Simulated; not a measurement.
A computed series for Cs2AgBiBr6: response to strain

The reference is Cs2AgBiBr6 (space group Fm-3m, No. 225; a = 11.479 Å).

Strains are applied to the cell and any free atomic positions relax.

All numbers come from PBE/PAW, no spin-orbit coupling.

```json
[
 {"isotropic strain (%)": "-3", "pressure (GPa)": "2.4"},
 {"isotropic strain (%)": "-2.25", "pressure (GPa)": "?"},
 {"isotropic strain (%)": "-1.5", "pressure (GPa)": "1.1"},
 {"isotropic strain (%)": "-0.75", "pressure (GPa)": "0.5"},
 {"isotropic strain (%)": "0", "pressure (GPa)": "0.0"}
]
```

**Question.** Fit P = P₀ − Bδ + Cδ² with δ = (1 + ε)³ − 1 to the rows shown and predict the withheld row.

**Answer.** Least squares on the printed values gives P₀ = 0.0 GPa, B = 21.7 GPa, C = 66.7 GPa (largest residual 0.0 GPa); this predicts 1.7 GPa, and the run gives 1.7 GPa, in agreement.

Whether these cells are dynamically stable was not tested.
